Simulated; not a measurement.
Start of a relaxation of (ZnO)4/(CdO)4 wurtzite (11-20) superlattice on CdO (CdO held in this type, which need not be the stable form):

```
CELL_PARAMETERS angstrom
      6.35655     0.00000     0.00000
      0.00000     5.79656     0.00000
      0.00000     0.00000    13.40475
ATOMIC_POSITIONS crystal
  Zn 0.00000 0.00000 0.00000
  O  0.00000 0.37600 0.00000
  Zn 0.66667 0.50000 0.00000
  O  0.66667 0.87600 0.00000
  Zn 0.50000 0.00000 0.11311
  O  0.50000 0.37600 0.11311
  Zn 0.16667 0.50000 0.11311
  O  0.16667 0.87600 0.11311
  Zn 0.00000 0.00000 0.22622
  O  0.00000 0.37600 0.22622
  Zn 0.66667 0.50000 0.22622
  O  0.66667 0.87600 0.22622
  Zn 0.50000 0.00000 0.33933
  O  0.50000 0.37600 0.33933
  Zn 0.16667 0.50000 0.33933
  O  0.16667 0.87600 0.33933
  Cd 0.00000 0.00000 0.46433
  O  0.00000 0.37600 0.46433
  Cd 0.66667 0.50000 0.46433
  O  0.66667 0.87600 0.46433
  Cd 0.50000 0.00000 0.60122
  O  0.50000 0.37600 0.60122
  Cd 0.16667 0.50000 0.60122
  O  0.16667 0.87600 0.60122
  Cd 0.00000 0.00000 0.73811
  O  0.00000 0.37600 0.73811
  Cd 0.66667 0.50000 0.73811
  O  0.66667 0.87600 0.73811
  Cd 0.50000 0.00000 0.87500
  O  0.50000 0.37600 0.87500
  Cd 0.16667 0.50000 0.87500
  O  0.16667 0.87600 0.87500
```

All values below come from PBE (plane waves to 420 eV, PAW). Spin–orbit coupling is left out. Its k-point mesh 5×5×3, Fermi–Dirac width 0.01 eV.

Held fixed: cell quantities a, b, angles; free forces relaxed under 0.02 eV/Å.

### Question
What does it relax into, and how much energy is released?

### Answer
The energy falls by 1.052 eV, and the end has space group Pca2_1, which the start had and the run cannot lower.

```
CELL_PARAMETERS angstrom
      6.35655     0.00000     0.00000
      0.00000     5.79656     0.00000
      0.00000     0.00000    13.31195
ATOMIC_POSITIONS crystal
  Zn 0.99103 0.99599 0.99994
  O  0.97613 0.35544 0.00365
  Zn 0.67564 0.49599 0.99994
  O  0.69053 0.85544 0.00365
  Zn 0.49871 0.98691 0.11431
  O  0.48429 0.35502 0.11063
  Zn 0.16796 0.48691 0.11431
  O  0.18237 0.85502 0.11063
  Zn 0.99871 0.98691 0.22502
  O  0.98429 0.35502 0.22870
  Zn 0.66796 0.48691 0.22502
  O  0.68237 0.85502 0.22870
  Zn 0.49103 0.99599 0.33939
  O  0.47613 0.35544 0.33568
  Zn 0.17564 0.49599 0.33939
  O  0.19053 0.85544 0.33568
  Cd 0.99665 0.00637 0.46229
  O  0.00930 0.39681 0.46002
  Cd 0.67002 0.50637 0.46229
  O  0.65737 0.89681 0.46002
  Cd 0.49578 0.01017 0.59996
  O  0.50528 0.39729 0.60146
  Cd 0.17088 0.51017 0.59996
  O  0.16139 0.89729 0.60146
  Cd 0.99578 0.01017 0.73937
  O  0.00528 0.39729 0.73787
  Cd 0.67088 0.51017 0.73937
  O  0.66139 0.89729 0.73787
  Cd 0.49665 0.00637 0.87704
  O  0.50930 0.39681 0.87931
  Cd 0.17002 0.50637 0.87704
  O  0.15737 0.89681 0.87931
```
